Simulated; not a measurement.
PbTiO3, point defects

Base system: a 20-atom supercell of PbTiO3 (space group P4mm, No. 99) at its relaxed geometry.

```
CELL_PARAMETERS angstrom
      3.86044    -3.86044    -4.26010
     -3.86044     3.86044    -4.26010
      3.86044     3.86044     4.26010
ATOMIC_POSITIONS crystal
  Ti 0.51707 0.51707 0.50000
  Ti 0.01707 0.01707 0.50000
  Ti 0.01707 0.51707 0.00000
  Ti 0.51707 0.01707 0.00000
  Pb 0.49700 0.49700 0.00000
  Pb 0.99700 0.99700 0.00000
  Pb 0.99700 0.49700 0.50000
  Pb 0.49700 0.99700 0.50000
  O  0.31032 0.31032 0.50000
  O  0.81032 0.81032 0.50000
  O  0.81032 0.31032 0.00000
  O  0.31032 0.81032 0.00000
  O  0.56131 0.31131 0.25000
  O  0.06131 0.81131 0.25000
  O  0.06131 0.31131 0.75000
  O  0.56131 0.81131 0.75000
  O  0.31131 0.56131 0.25000
  O  0.81131 0.06131 0.25000
  O  0.81131 0.56131 0.75000
  O  0.31131 0.06131 0.75000
```

One neutral defect a cell, atoms relaxed at fixed cell.

The values are results of PBEsol, no SOC, not measurements.

| change | pressure | total moment of the cell | gap of the supercell | largest displacement of a host atom from its site in the perfect cell |
|---|---|---|---|---|
| perfect supercell | 0.0 GPa | – | 1.70 eV | – |
| Pb on a Ti site (antisite), symmetric start | 7.2 GPa | 0.0 μB | 1.64 eV | 0.22 Å |
| Li interstitial (started 1.94 Å from the nearest host atom) | 4.7 GPa | 0.3 μB | zero | 0.32 Å |
| Ti on a Pb site (antisite), symmetric start | 0.0 GPa | 1.3 μB | zero | 0.08 Å |

The magnetic state is the one reached from the starting moments; the real material's order can differ, and small cells can't hold many antiferromagnetic ones. In so small a cell the defect repeats every few ångströms: this is an ordered compound, not a dilute defect. A case with no gap was solved on a k-mesh chosen for an insulator, which is coarse for it. Defects with a symmetric start kept the site's symmetry and may sit on a saddle; the others started slightly shaken. Spin-orbit coupling, missing from the scalar runs, can matter with Pb. Starting moments died away, wholly or in part, for Pb on a Ti site (antisite) and Li interstitial (started 1.94 Å from the nearest host atom); another magnetic solution may exist. No Hubbard U is applied, and correlation can decide whether such a compound is a metal. Spin-polarised in the final run: Pb on a Ti site (antisite), Li interstitial (started 1.94 Å from the nearest host atom) and Ti on a Pb site (antisite); the other runs are not.
